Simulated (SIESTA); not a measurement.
Several settings converged on Cl (Cmce, 4 atoms in the cell)

```
Cl
1.0
    2.24672    -3.12936     0.00000
    2.24672     3.12936     0.00000
    0.00000     0.00000     8.28478
Cl
4
Direct
  0.87700   0.87700   0.89700
  0.62300   0.62300   0.39700
  0.37700   0.37700   0.60300
  0.12300   0.12300   0.10300
```

Base method: SIESTA 5.4.2 with GGA PBEsol, numerical atomic orbitals DZP, PseudoDojo PBEsol standard norm-conserving potentials (rewritten from UPF to PSML).

Base settings: XC.functional = GGA; XC.authors = PBEsol; potentials = PseudoDojo PBEsol standard; PAO.BasisSize = DZP; PAO.EnergyShift = 0.005 Ry; MeshCutoff = 300 Ry; kgrid.MonkhorstPack = 7 7 3; OccupationFunction = FD; ElectronicTemperature = 116.05 K; MaxSCFIterations = 150.

Core times come from one kind of shared machine, to one figure; runs under 30 s give none.

**The force threshold of a relaxation**

On Cl (Cm, 4 atoms in the cell): one atom moved by 0.15 angstrom.

In this ladder: MD.TypeOfRun = CG; MD.Steps = 40.

The mesh stays at the base's, so the ladder's end is converged at best in this setting alone.

Only quantities that move along the ladder and can be compared are tabulated.

```csv
MD.MaxForceTol,free energy less the last step's (meV/atom),largest force left (eV/Å),relaxation steps,core time / last (rough)
0.2 eV/Ang,5.88,0.1841,2,–
0.1 eV/Ang,0.59,0.0953,8,0.4
0.05 eV/Ang,0.34,0.0274,11,0.5
0.03 eV/Ang,0.34,0.0274,11,0.5
0.02 eV/Ang,0.05,0.0171,16,0.6
0.01 eV/Ang,0.00,0.0118,23,1
```

Coarsest MD.MaxForceTol that holds the largest force left within 0.02 eV/Å of the last step, with all finer ones: 0.05 eV/Ang; the step before is off by 0.084 eV/Å.

Coarsest MD.MaxForceTol that holds the free energy within 1 meV/atom of the last step, with all finer ones: 0.1 eV/Ang, at about 0.4 of the last step's time; the step before is off by 5.9 meV/atom.

Two neighbours can agree and both be off: 0.05 eV/Ang and 0.03 eV/Ang differ by 0.00 meV/atom in the free energy, yet lie about 0.34 meV/atom from the last step.

**The size of the supercell around a displaced atom**

On Cl (Cmce, 8 atoms in the cell), and larger cells.

Steps: 2 x 1 x 1 supercell, one Cl atom moved by 0.02 angstrom along z; 2 x 2 x 1 supercell, one Cl atom moved by 0.02 angstrom along z; and so on, with the mesh thinned in proportion.

Only quantities that move along the ladder and can be compared are tabulated.

```tsv
atoms	largest change of a force by the displacement (eV/Å)
8	0.2614
16	0.2599
32	0.2602
```

Smallest size that holds the largest change of a force by the displacement within 0.001 eV/Å of the last step, with all finer ones: 16; the step before is off by 0.0012 eV/Å.

On the base run: the starting cell has typed, rounded lattice constants, without a prior relaxation at this level. Its lattice was rescaled by up to half a per cent. Values carry the incompleteness of an atom-centred basis.

Left out of this page: 3 runs of the series failed or unconverged.
